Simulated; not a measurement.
```
WS2
1.0
    3.21091     0.00000     0.00000
   -1.60545     2.78073     0.00000
    0.00000     0.00000    12.35937
W S
2 4
Direct
  0.66667   0.33333   0.75000
  0.33333   0.66667   0.25000
  0.66667   0.33333   0.37603
  0.33333   0.66667   0.87603
  0.33333   0.66667   0.62397
  0.66667   0.33333   0.12397
```

No spin polarisation.

Computed with Kohn–Sham DFT with the PBE-D3(BJ) functional, run with PAW and 420 eV plane waves, no SOC. k-mesh 12×12×3 (Γ-centred); smearing 0.05 eV (Fermi–Dirac).

Question: Predict the pressure and space group.

Answer: The pressure (mean of the normal stresses, compression positive) comes out as -3.83 GPa and the space group is P6_3/mmc (No. 194).

The cells carry an imposed strain or load. No phonon test of stability was made. The cell was made from WS₂ (space group P6_3/mmc, No. 194; layered, stacked along the Cartesian z axis) by this change: isotropic strain +1.80 %.
